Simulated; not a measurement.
Start of a relaxation of rutile VO2 (1 0 0) on rutile TiO2 (1 0 1) (film strained to the substrate, started from cuts of the bulks and a machine-learned relaxation; slabs Ti10O24 and V8O12, which can lie off the formulas), prepared with a machine-learned potential:

```xyz
54
Lattice="5.5087 0.0000 0.0818 0.0000 4.6435 -0.1092 2.2048 -0.5784 23.4041" Properties=species:S:1:pos:R:3 pbc="T T T"
Ti     1.1807     0.0380     2.5116
Ti     3.7599     2.2170     2.4009
O      4.1115     3.1936     0.6459
O      5.1313     0.8797     1.4776
O      1.3102     3.9467     0.3825
O      2.3895     1.3151     1.7350
Ti     2.7672     0.0613     5.0303
Ti     5.4981     2.4507     4.8743
O      5.5204     3.2312     3.1172
O      1.1818     0.9437     4.1364
O      2.7123     3.7109     3.0530
O      3.9674     1.3998     4.1306
Ti     4.2649     0.0463     7.5652
Ti     1.4299     2.4295     7.3967
O      1.5519     3.3004     5.5810
O      2.7501     1.0079     6.6389
O      4.2994     3.7903     5.6105
O      5.5097     1.5127     6.6717
Ti     5.8489     0.2652    10.1108
Ti     3.0989     2.4706     9.9734
O      3.1012     3.3792     8.1271
O      4.2899     1.0948     9.1811
O      5.8537     3.8682     8.1588
O      1.5378     1.5705     9.1351
Ti     2.0379     0.1629    12.4595
Ti     4.7755     2.7239    12.4814
O      4.6295     3.4701    10.6601
O      5.7991     1.2160    11.6992
O      1.8808     3.9411    10.6043
O      3.0519     1.6216    11.6439
O      6.1086     3.6999    13.1118
O      1.7965     1.3286    14.2401
O      3.3670     3.8971    13.0911
O      4.5584     1.7195    14.3537
V      4.3484    -1.1052    17.9816
V      7.0904    -1.0388    18.0178
V      5.8398     1.2463    15.5875
V      3.0869     1.2341    15.5504
O      4.4005     0.1781    16.3108
O      7.1267     0.2230    16.4990
O      5.8089     2.6048    16.8749
O      2.9852     2.5901    16.7863
V      4.2164    -1.0304    22.2854
V      7.1768    -0.8118    23.3853
V      5.7138     1.2833    20.3452
V      2.8269     1.3134    20.2596
O      4.2896     2.1545    19.4152
O      7.0360     2.1770    19.2750
O      4.2346     0.6151    21.5881
O      7.0186     0.5778    21.5130
O      5.6873    -0.1232    19.0047
O      2.8878    -0.1314    18.9149
O      5.6671     2.8950    21.6407
O      2.7772     2.9391    21.4950
```

Method: PBE (plane waves to 420 eV, PAW). Spin–orbit coupling is left out; the runs are not spin-polarised. Its k-point mesh 5×6×1, Fermi–Dirac width 0.05 eV.

Held fixed: cell quantities a, b, gamma; free forces relaxed under 0.04 eV/Å.

**Question.** What does it relax into, and how much energy is released?

**Answer.** The energy falls by 4.419 eV, and the end has space group P1.

```xyz
54
Lattice="5.5091 -0.0002 0.0524 -0.0018 4.6446 0.0359 2.0985 0.1223 22.1512" Properties=species:S:1:pos:R:3 pbc="T T T"
Ti     0.9752     0.8239     2.0861
Ti     3.6776     3.1738     2.1512
O      3.7527     4.2561     0.3491
O      5.0084     1.8427     1.2444
O      0.9510     4.5602     0.3292
O      2.2609     2.3483     1.1848
Ti     2.5857     0.8628     4.6340
Ti     5.3943     3.1816     4.6282
O      5.2993     4.1413     2.8357
O      1.0338     1.8058     3.7278
O      2.5501     4.6209     2.7903
O      3.7847     2.2855     3.7666
Ti     4.2326     0.8226     7.0879
Ti     1.4393     3.1715     7.1520
O      1.3700     4.1106     5.2825
O      2.5884     1.7782     6.2527
O      4.1198     4.5991     5.3296
O      5.3493     2.2656     6.2808
Ti     5.6924     0.8960     9.6990
Ti     3.0332     3.1436     9.6444
O      2.9385     4.0875     7.8286
O      4.1788     1.7707     8.7715
O      5.6884     4.5666     7.8390
O      1.4239     2.2318     8.7544
Ti     1.9550     0.7492    11.9987
Ti     4.6371     3.2057    12.2606
O      4.4719     4.1116    10.3868
O      5.7617     1.8387    11.2688
O      1.6937     4.5080    10.3295
O      3.0133     2.1546    11.2396
O      5.8958     4.3275    13.0048
O      1.7653     1.7302    13.6635
O      3.2092     4.3544    12.8595
O      4.4879     1.9355    13.7072
V      4.6542    -1.3870    16.8927
V      7.0654    -1.4287    16.9734
V      5.8425     0.8409    14.6287
V      3.1625     1.0515    14.7689
O      4.4421    -0.1614    15.4432
O      7.2511    -0.1166    15.4642
O      5.8609     2.1587    16.0029
O      3.1121     2.2232    16.0537
V      4.0789    -1.2643    21.6465
V      6.8607     0.9777    21.8583
V      5.6994     1.0154    19.3178
V      3.1353     0.7904    19.0238
O      4.4120     2.0192    18.3914
O      7.2012     1.9532    18.4202
O      4.4371    -0.1256    20.1563
O      7.2635     0.2124    20.2097
O      5.8500    -0.3284    17.8818
O      3.0967    -0.3862    17.7566
O      5.7131     2.0710    20.9492
O      3.0205     2.3415    20.9577
```
